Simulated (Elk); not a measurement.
## Elk run on Sc (P6_3/mmc, 4 atoms in the cell): self-consistent single point

Level of theory: PBE, all-electron FP-LAPW, Elk's shipped species files, APW+lo basis with extra local orbitals in Elk 10.2.4.

This input was run:

```
tasks
  0

xctype
  20

rgkmax
  7.5

gmaxvr
  16.0

nxlo
  2

lorbcnd
  .true.

lmaxi
  2

swidth
  0.00367493

maxscl
  100

avec
    6.0886490208   -0.0000001685    0.0000000000
   -3.0443243644    5.2729248110    0.0000000000
    0.0000000000    0.0000000000   19.5902672799

sppath
  './'

atoms
  1
  'Sc.in'
  4
  0.0000000000  0.0000000000  0.0000000000    0.0 0.0 0.0
  0.0000000000  0.0000000000  0.5000000000    0.0 0.0 0.0
  0.3333333333  0.6666666667  0.2500000000    0.0 0.0 0.0
  0.6666666667  0.3333333333  0.7500000000    0.0 0.0 0.0

ngridk
  8 8 3
```

Output, abridged:

```
│ Elk code version 10.2.4 │

All units are atomic (Hartree, Bohr, etc.)

│ Ground-state run starting from atomic densities │

Lattice vectors :
   6.088649021     -0.1685000000E-06   0.000000000
  -3.044324364       5.272924811       0.000000000
   0.000000000       0.000000000       19.59026728

Unit cell volume      :    628.9452954
Brillouin zone volume :   0.3943907606

Muffin-tin inner radius fraction :   0.1000000000E-01

Nuclei treated as point charges

Species :    1 (Sc)
 parameters loaded from : Sc.in
 name : scandium
 nuclear charge    :   -21.00000000
 electronic charge :    21.00000000
 atomic mass :    81949.61066
 muffin-tin radius :    2.400000000
 number of radial points in muffin-tin :    497
 atomic positions (lattice), magnetic fields (Cartesian) :
   1 :   0.00000000  0.00000000  0.00000000    0.00000000  0.00000000  0.00000000
   2 :   0.00000000  0.00000000  0.50000000    0.00000000  0.00000000  0.00000000
   3 :   0.33333333 -0.33333333  0.25000000    0.00000000  0.00000000  0.00000000
   4 :  -0.33333333  0.33333333 -0.25000000    0.00000000  0.00000000  0.00000000

Total number of atoms per unit cell :    4

Spin treatment :
 spin-unpolarised

Number of Bravais lattice symmetries :   24
Number of crystal symmetries         :   24
Crystal has inversion symmetry
Real symmetric eigensolver will be used

k-point grid :      8     8     3
k-point offset :    0.000000000       0.000000000       0.000000000
k-point set is reduced with full crystal symmetry group
Total number of k-points :       20

Muffin-tin radius times maximum |G+k| :    7.500000000
 using average radius
Maximum |G+k| for APW functions       :    3.125000000
Maximum (1/2)|G+k|²                   :    4.882812500
Maximum |G| for potential and density :    16.00000000
 potential will be trimmed for |G| > 2 gkmax
Constant for pseudocharge density :   10
Radial integration step length :    4

G-vector grid sizes :     32    32   100
Number of G-vectors :    43527

Maximum angular momentum used for
 APW functions                      :    8
 outer part of muffin-tin           :    6
 inner part of muffin-tin           :    2

Total nuclear charge    :   -84.00000000
Total core charge       :    40.00000000
Total valence charge    :    44.00000000
Total excess charge     :    0.000000000
Total electronic charge :    84.00000000

Effective Wigner radius, rₛ :    1.213617022

Number of empty states         :   16
Total number of valence states :   38
Total number of core states    :   40

Conduction state local-orbitals added automatically
Total number of local-orbitals :  312

Exchange-correlation functional :     20     0     0
 Perdew-Burke-Ernzerhof, Phys. Rev. Lett. 77, 3865 (1996)
 gradient requirement :    1
 generalised gradient approximation (GGA)

Smearing type :    3
 Fermi-Dirac
Smearing width :   0.3674930000E-02
Effective electronic temperature (K) :    1160.451112

Mixing type :    3
 Broyden mixing, J. Phys. A: Math. Gen. 17, L317 (1984)

Kohn-Sham potential initialised from atomic data

│ Self-consistent loop started │
│ Loop number : 1 │
 total energy                :     -3057.72601357
│ Loop number : 2 │
 total energy                :     -3057.78043355
RMS change in Kohn-Sham potential (target) :   0.3135585720     (  0.1000000000E-05)
Absolute change in total energy (target)   :   0.5441997739E-01 (  0.1000000000E-03)
│ Loop number : 3 │
 total energy                :     -3057.79787087
RMS change in Kohn-Sham potential (target) :   0.2593592853     (  0.1000000000E-05)
Absolute change in total energy (target)   :   0.3104231768E-01 (  0.1000000000E-03)
│ Loop number : 4 │
 total energy                :     -3057.63309476
RMS change in Kohn-Sham potential (target) :   0.1812323050     (  0.1000000000E-05)
Absolute change in total energy (target)   :   0.1570155299     (  0.1000000000E-03)
│ Loop number : 5 │
 total energy                :     -3057.34171263
RMS change in Kohn-Sham potential (target) :   0.9300926202E-01 (  0.1000000000E-05)
Absolute change in total energy (target)   :   0.3306360136     (  0.1000000000E-03)
│ Loop number : 6 │
 total energy                :     -3057.16556985
RMS change in Kohn-Sham potential (target) :   0.2926765054E-01 (  0.1000000000E-05)
Absolute change in total energy (target)   :   0.2588017869     (  0.1000000000E-03)
│ Loop number : 7 │
 total energy                :     -3057.09910454
RMS change in Kohn-Sham potential (target) :   0.1136626790E-02 (  0.1000000000E-05)
Absolute change in total energy (target)   :   0.1311657586     (  0.1000000000E-03)
│ Loop number : 8 │
 total energy                :     -3057.08447994
RMS change in Kohn-Sham potential (target) :   0.6051761092E-03 (  0.1000000000E-05)
Absolute change in total energy (target)   :   0.4741603845E-01 (  0.1000000000E-03)
│ Loop number : 9 │
 total energy                :     -3057.09038705
RMS change in Kohn-Sham potential (target) :   0.6129413915E-04 (  0.1000000000E-05)
Absolute change in total energy (target)   :   0.5946894619E-02 (  0.1000000000E-03)
│ Loop number : 10 │
 total energy                :     -3057.09151346
RMS change in Kohn-Sham potential (target) :   0.2591546316E-04 (  0.1000000000E-05)
Absolute change in total energy (target)   :   0.3603152436E-03 (  0.1000000000E-03)
│ Loop number : 11 │
 total energy                :     -3057.09112868
RMS change in Kohn-Sham potential (target) :   0.1722972004E-04 (  0.1000000000E-05)
Absolute change in total energy (target)   :   0.4748558877E-03 (  0.1000000000E-03)
│ Loop number : 12 │
 total energy                :     -3057.09036753
RMS change in Kohn-Sham potential (target) :   0.2266271205E-05 (  0.1000000000E-05)
Absolute change in total energy (target)   :   0.8798730250E-03 (  0.1000000000E-03)
│ Loop number : 13 │
 total energy                :     -3057.09037591
RMS change in Kohn-Sham potential (target) :   0.3022143896E-06 (  0.1000000000E-05)
Absolute change in total energy (target)   :   0.2115834131E-03 (  0.1000000000E-03)
│ Loop number : 14 │
 total energy                :     -3057.09035597
RMS change in Kohn-Sham potential (target) :   0.2482641938E-06 (  0.1000000000E-05)
Absolute change in total energy (target)   :   0.7284126968E-04 (  0.1000000000E-03)
Convergence targets achieved

│ Loop number : 15 │

Energies :
 Fermi                       :     0.226016264470
 sum of eigenvalues          :     -1786.53537677
 electron kinetic            :      3082.96845815
 core electron kinetic       :      2859.76049295
 Coulomb                     :     -5983.52498837
 Coulomb potential           :     -4666.89778944
 nuclear-nuclear             :     -398.798133339
 electron-nuclear            :     -6502.55592061
 Hartree                     :      917.829065585
 Madelung                    :     -3650.07609365
 xc potential                :     -202.606045475
 exchange                    :     -153.013042777
 correlation                 :     -3.51211031647
 electron entropic           :    -0.866203915175E-02
 total energy                :     -3057.09034535

Density of states at Fermi energy :    197.6591849
 (states/Hartree/unit cell)

Estimated indirect band gap :   0.1588862518E-02
 from k-point     19 to k-point      7
Estimated direct band gap   :   0.1985561744E-02
 at k-point     19

Charges :
 core                        :    40.00000000
 valence                     :    44.00000000
 interstitial                :    7.424865835
 muffin-tins (core leakage)
  species :    1 (Sc)
   atom    1                 :    19.14454662     (  0.3353704869E-08)
   atom    2                 :    19.14454662     (  0.3353704869E-08)
   atom    3                 :    19.14302046     (  0.3342162103E-08)
   atom    4                 :    19.14302046     (  0.3342162103E-08)
 total in muffin-tins        :    76.57513417
 total calculated charge     :    84.02263622
 total charge                :    84.00000000
 error                       :   0.2263622285E-01

│ Self-consistent loop stopped │
```

The run converged in 15 iterations. The count includes the last loop, which Elk runs after its targets are met.

The starting cell was generated: these elements placed on a structure prototype, without a prior relaxation; it need not be a known phase or ordering of this composition. Its lattice was rescaled by a random factor within 2.5 % of one. Values depend on the basis (sphere radii, cutoffs, local orbitals), which need not be converged. The log's line on a gap gives a spacing of levels on this mesh, which the program prints for metals too.
